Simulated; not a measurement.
## Response to strain in Mg2Si

Base system: Mg2Si (space group Fm-3m, No. 225; a = 6.3379 Å). Axes: x, y, z lie along the cube axes.

Strains are applied to the cell and any free atomic positions relax; under biaxial strain the out-of-plane vector relaxes too.

Computed with r2SCAN (PAW; 500 eV plane waves; spin-orbit coupling left out).

Notes on the quantities. pressure: mean of the normal stresses, compression positive; energy relative to the base: free energy F.

```tsv
variant	band gap	gap character	space group	pressure	energy relative to the base
base	0.45 eV	indirect, Γ → X	Fm-3m (No. 225)	0.0 kbar	0 meV/atom
biaxial strain −2.56 %, plane normal [111], relaxed out of plane	0.27 eV	indirect, Γ → F	R-3m (No. 166)	26.7 kbar	+13 meV/atom
isotropic strain −5.70 %	0.21 eV	indirect, Γ → X	Fm-3m (No. 225)	144.7 kbar	+134 meV/atom
uniaxial strain ε_xx = +1.94 %	0.41 eV	indirect, Γ → X	I4/mmm (No. 139)	-10.7 kbar	+3.1 meV/atom
```

Whether these cells are dynamically stable was not tested. The zero or small gap of Mg2Si under biaxial strain −2.56 %, plane normal [111], relaxed out of plane and Mg2Si under isotropic strain −5.70 % can change with the level of theory. k-point labels follow each cell's own Brillouin zone.
